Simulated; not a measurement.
## A computed series for GeSe2: element substitutions

Take GeSe₂ (space group I-42d, No. 122; a = 5.792 Å, c = 9.602 Å; a cell from a computed database, its experimental status unchecked) as the base.

Each row replaces one element on all its sites; cell and atoms are relaxed.

The values are results of DFT with PBEsol, PAW potentials and a 420 eV plane-wave cutoff, no spin-orbit coupling, earlier PAW set, not measurements.

Notes on the quantities. band gap: an upper bound: an edge found on the path is not a true extremum; the base alone.

| change | density | c/a ratio | shortest interatomic distance | band gap |
|---|---|---|---|---|
| base | 4.75 g/cm³ | 1.658 | 2.375 Å | 1.35 eV |
| Ge → Mo | 5.86 g/cm³ | 1.846 | 2.382 Å | zero |
| Ge → Pb | 6.67 g/cm³ | 2.105 | 2.661 Å | zero |
| Se → Br | 3.44 g/cm³ | 2.235 | 2.670 Å | 1.83 eV |

With Pb present, leaving out spin-orbit coupling can change the band edges. Stability against distortions was not tested. As relaxed here, MoSe2, PbSe2 and GeBr2 are hypothetical phases, not in the database extracts checked. All final runs are without spin polarisation. PbSe2 and GeBr2 changed shape or symmetry markedly on relaxing and may have left the parent's structure type. MoSe2 has a high density of states at the Fermi level and may be magnetic at this level. The zero or small gap of MoSe2 and PbSe2 can change with the level of theory.
